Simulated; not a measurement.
```
CELL_PARAMETERS angstrom
      4.21475     0.00000     0.00000
      0.00000     5.95575     0.00000
      0.00000     0.00000    37.71396
ATOMIC_POSITIONS crystal
  In 0.00000 0.98591 0.00000
  As 0.50000 0.24005 0.00000
  Cd 0.50000 0.48919 0.05702
  S  0.00000 0.74673 0.05705
  Cd 0.00000 0.00450 0.11253
  S  0.50000 0.25076 0.11383
  Cd 0.50000 0.50361 0.16874
  S  0.00000 0.75163 0.16787
  Cd 0.00000 0.00275 0.22338
  S  0.50000 0.25076 0.22384
  Cd 0.50000 0.50283 0.27903
  S  0.00000 0.75088 0.27874
  Cd 0.00000 0.00231 0.33411
  S  0.50000 0.25030 0.33423
  Cd 0.50000 0.50227 0.38948
  S  0.00000 0.75029 0.38941
  Cd 0.00000 0.00207 0.44472
  S  0.50000 0.25006 0.44473
  Cd 0.50000 0.50209 0.50000
  S  0.00000 0.75009 0.50000
  Cd 0.00000 0.00207 0.55528
  S  0.50000 0.25006 0.55527
  Cd 0.50000 0.50227 0.61052
  S  0.00000 0.75029 0.61059
  Cd 0.00000 0.00231 0.66589
  S  0.50000 0.25030 0.66577
  Cd 0.50000 0.50283 0.72097
  S  0.00000 0.75088 0.72126
  Cd 0.00000 0.00275 0.77662
  S  0.50000 0.25076 0.77616
  Cd 0.50000 0.50361 0.83126
  S  0.00000 0.75163 0.83213
  Cd 0.00000 0.00450 0.88747
  S  0.50000 0.25076 0.88617
  Cd 0.50000 0.48919 0.94298
  S  0.00000 0.74673 0.94295
```

Values marked by level come from PBE (plane waves to 420 eV, PAW); HSE06 (plane waves to 420 eV, PAW). Geometries and values that name no level are of the first. No spin–orbit coupling; PBE gaps are too small against experiment. Its k-point mesh 7×5×1, Fermi–Dirac width 0.01 eV. HSE06 ran on meshes of its own (4×3×1); its edges and gaps are taken over the mesh and over extra points off it, mostly where PBE has its edges.

Task: This cell holds two materials in layers. Name them, and give its gap.

Result: A (110) superlattice of 1 layers of InAs and 17 of CdS (both in the zinc blende type), in-plane lattice that of InP; the cell holds In1As1Cd17S17 (CdS held in this type, which need not be the stable form).
```
Property                                                                                          Result
-----------------------------------------------------------------------  -------------------------------
strain of bulk InAs held on this lattice, in plane and along the normal  -3.66 and -3.74 %, then +2.90 %
strain of bulk CdS held on this lattice, in plane and along the normal   +0.59 and +0.51 %, then -0.48 %
PBE gap of the superlattice over the mesh and listed points off it                               0.41 eV
HSE06 gap of the superlattice over the mesh and listed points off it                             1.22 eV
```
